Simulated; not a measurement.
**Ni2P under a change: uniaxial strain ε_zz = −5.10 %**

The reference is Ni$_{2}$P (space group P-62m, No. 189; a = 5.805 Å, c = 3.318 Å; non-magnetic). Axes: x lies along a and z along c of the hexagonal cell.

It is then changed as follows: uniaxial strain ε_zz = −5.10 %, all other strain components held at zero; the atoms relax in the strained cell.

All numbers come from PBEsol (plane waves to 420 eV, PAW, no spin-orbit coupling). Γ-centred 9×9×14 mesh, Fermi–Dirac width 0.05 eV.

| quantity | base | changed | shift |
|---|---|---|---|
| space group | P-62m (No. 189) | P-62m (No. 189) | – |
| shortest interatomic distance | 2.181 Å | 2.168 Å | -0.013 Å |
| energy relative to the base (free energy F) | 0 meV/atom | +25 meV/atom | +25 meV/atom |
| pressure (mean of the normal stresses, compression positive) | 0.0 GPa | 12.5 GPa | +12.5 GPa |
| band gap | zero | zero | – |
| largest internal atomic displacement | – | 0.020 Å | – |
| stress (xx, yy, zz, yz, xz, xy; compression positive) (rough) | – | (11.1, 11.1, 15.3, 0.0, 0.0, 0.0) GPa | – |

Without a gap, meshes like the base's 9×9×14 leave anisotropic stresses uncertain by several tenths of a GPa, and small strain energies with them. No phonon test of stability was made. Starting moments died away, wholly or in part, for the base; another magnetic solution may exist. The final runs are not spin-polarised. An odd electron count without spin: Ni2P.

The program is an electronic-structure code.
